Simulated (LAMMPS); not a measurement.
An MD run on SiO2 (stishovite, a high-pressure form), 1050 atoms, at 300 K and 0 GPa, heated as the crystal.

Level of theory: classical MD, pair style vashishta, file SiO.1994.vashishta; code LAMMPS.

Starting crystal:

```cif
data_O4Si2
_chemical_formula_sum 'Si2 O4'
_space_group_name_H-M_alt 'P42/mnm'
_space_group_IT_number 136
_space_group_name_Hall '-P 4n 2n'
_cell_length_a 4.18000
_cell_length_b 4.18000
_cell_length_c 2.67000
_cell_angle_alpha 90.000
_cell_angle_beta 90.000
_cell_angle_gamma 90.000
loop_
_atom_site_label
_atom_site_type_symbol
_atom_site_symmetry_multiplicity
_atom_site_Wyckoff_symbol
_atom_site_fract_x
_atom_site_fract_y
_atom_site_fract_z
_atom_site_occupancy
Si1 Si 2 a 0.00000 0.00000 0.00000 1
O1 O 4 f 0.30600 0.30600 0.00000 1
```

Q: Estimate the coordination number of O by Si, the enthalpy per atom, the most common O-Si-O angle, the coordination number of Si by O, the state found for this model.

A: coordination number of O by Si: 1.92 (counted to 2.06 Å); enthalpy per atom: -7.2814 ± 0.0003 eV; most common O-Si-O angle: in the 3° bin centred on 109.5° (mean of all 110°); coordination number of Si by O: 3.84 (counted to 2.06 Å); state found: solid that has left the starting structure; no diffusion seen in 30 ps.

Caution: with SiO.1994.vashishta the 0 K volume of this crystal is 40 % off the measured one. Caution: real stishovite, with six O around each Si, is metastable at 0 GPa but keeps its structure at 300 K. The collapse to a mostly four-coordinate network is a failure of this potential, and the values above belong to that network, not to stishovite.
